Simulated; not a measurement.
Functionals compared on the (211) surface of fcc La in its 1x1 cell, outermost plane spacing 1.08 Å in the ideal cut, in the program (plane waves, PAW). The structure was relaxed with PBE; the other rows are single points on it, each with its references at the same level. Cutoff 420 eV (500 eV for r2SCAN).

Model: 10-atom slab, 9.7 Å thick at the start (thin: gaps and levels are the slab's own), 10x4x1 mesh, Fermi-Dirac 0.1 eV, dipole correction, all atoms relaxed; start symmetry kept, larger cells not searched; no spin, no spin-orbit, no U. These notes are the PBE run's.

```
functional  surface energy (J/m²)  work function of the top face (eV)           rough cost of the single point
----------  ---------------------  ----------------------------------  ---------------------------------------
PBE                          0.79                                3.00                                        –
LDA                          0.94                                3.21          around 2.5 core-minutes (rough)
PBEsol                 (withheld)                          (withheld)          around 2.2 core-minutes (rough)
RPBE                         0.70                                2.88  about 2.2 core-minutes (a rough figure)
r2SCAN                       0.82                                3.02    about 5 core-minutes (a rough figure)
```

Problem. Some entries are withheld; supply them.

Solution. 
- PBEsol, surface energy (J/m²): 0.90
- PBEsol, work function of the top face (eV): 3.06

The program is a code for electronic structure.
